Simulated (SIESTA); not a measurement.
A self-consistent single point of SrBi₃ (Pm-3m, 4 atoms in the cell) with SIESTA.

Computed with GGA PBEsol with spin-orbit coupling, numerical atomic orbitals DZP, PseudoDojo PBEsol fully relativistic norm-conserving potentials (rewritten from UPF to PSML) run with SIESTA.

```
CELL_PARAMETERS angstrom
      5.04969     0.00000     0.00000
      0.00000     5.04969     0.00000
      0.00000     0.00000     5.04969
ATOMIC_POSITIONS crystal
  Sr 0.00000 0.00000 0.00000
  Bi 0.50000 0.50000 0.00000
  Bi 0.00000 0.50000 0.50000
  Bi 0.50000 0.00000 0.50000
```

Reference input (self-consistent single point, DFT, GGA PBEsol, numerical atomic orbitals DZP, PseudoDojo PBEsol standard norm-conserving potentials (rewritten from UPF to PSML)): XC.functional = GGA; XC.authors = PBEsol; potentials = PseudoDojo PBEsol standard; PAO.BasisSize = DZP; PAO.EnergyShift = 0.01 Ry; MeshCutoff = 400 Ry; kgrid.MonkhorstPack = 5 5 5; OccupationFunction = MP; OccupationMPOrder = 0; ElectronicTemperature = 1160.45 K; MaxSCFIterations = 150; SCF.Mixer.Method = Broyden. This run's input differs from it in these lines:

```diff
@@ -1,2 +1,2 @@
-# files in the folder: Sr.psml Bi.psml (PseudoDojo PBEsol standard)
+# files in the folder: Sr.psml Bi.psml (PseudoDojo PBEsol fully relativistic)
 SystemName  SrBi3
@@ -37,2 +37,9 @@
 ElectronicTemperature        1160.45 K
+Spin                         spin-orbit
+%block DM.InitSpin
+  1 0.00 0.00 0.00
+  2 0.00 0.00 0.00
+  3 0.00 0.00 0.00
+  4 0.00 0.00 0.00
+%endblock DM.InitSpin
```

Log, with long lists cut:

```
        iscf     Eharris(eV)        E_KS(eV)     FreeEng(eV)     dDmax    Ef(eV) dHmax(eV)
   scf:    1    -7576.468809    -7582.009312    -7582.027106  0.913927 -3.244215  2.597348
     spin moment: {S} , |S| = {    0.00000   -0.00000   -0.00000 }     0.00000
   scf:    2    -7582.239829    -7582.133028    -7582.150953  0.011527 -3.267878  2.222123
     spin moment: {S} , |S| = {   -0.00000   -0.00000    0.00000 }     0.00000
   scf:    3    -7582.626771    -7582.471284    -7582.489941  0.065995 -3.403211  0.335191
     spin moment: {S} , |S| = {   -0.00000   -0.00000   -0.00000 }     0.00000
   [... lines left out ...]
     spin moment: {S} , |S| = {    0.00000   -0.00000    0.00000 }     0.00000
   scf:   15    -7582.473389    -7582.473370    -7582.492172  0.000015 -3.379702  0.000596
     spin moment: {S} , |S| = {    0.00000    0.00000    0.00000 }     0.00000
   scf:   16    -7582.473385    -7582.473370    -7582.492172  0.000011 -3.379696  0.000491
     spin moment: {S} , |S| = {   -0.00000   -0.00000   -0.00000 }     0.00000
   scf:   17    -7582.473382    -7582.473370    -7582.492172  0.000009 -3.379692  0.000409
     spin moment: {S} , |S| = {    0.00000   -0.00000   -0.00000 }     0.00000
SCF Convergence by DM+H criterion
max |DM_out - DM_in|         :     0.0000089285
max |H_out - H_in|      (eV) :     0.0004087870
SCF cycle converged after 17 iterations

Using DM_out to compute the final energy and forces

siesta: E_KS(eV) =            -7582.4734

siesta: E_KS - E_eggbox =     -7582.4734

siesta: Atomic forces (eV/Ang):
     1    0.000000    0.000000    0.000000
     2    0.000000    0.000000   -0.000000
     3   -0.000000    0.000000    0.000000
     4    0.000000   -0.000000    0.000000
   Tot    0.000000    0.000000    0.000000
   Max    0.000000
   Res    0.000000    sqrt( Sum f_i^2 / 3N )
   Max    0.000000    constrained

Stress tensor Voigt[x,y,z,yz,xz,xy] (kbar):        2.00        2.00        2.00       -0.00       -0.00       -0.00
(Free)E + p*V (eV/cell)    -7582.6532
   [... lines left out ...]
siesta: FreeEng =     -7582.492172
siesta: Cell volume =        128.764215 Ang**3
siesta:          -2.00385094         -2.00385323  kBar
   [... lines left out ...]
     1     0.813807    9.186193    0.000000   -0.000000   -0.000000   -0.000000  Sr
     2    -0.271269   15.271269    0.000000    0.000000   -0.000000   -0.000000  Bi
     3    -0.271269   15.271269    0.000000    0.000000   -0.000000    0.000000  Bi
     4    -0.271269   15.271269    0.000000    0.000000    0.000000    0.000000  Bi
 Total    -0.000000                0.000000    0.000000   -0.000000   -0.000000
```

The run converged in 17 iterations. Against the reference run the pressure goes from -0.69 to -0.20 GPa. The full log also holds: “initDM: WARNING: atom 1 has a closed-shell and cannot be polarized”.

The starting cell comes from a database of computed structures (which also holds hypothetical and non-ambient phases and stackings), without a prior relaxation at this level. Its lattice was rescaled by a random factor within 2.5 % of one. Values carry the incompleteness of an atom-centred basis.

Cost on one core of a shared machine: roughly 70 s.
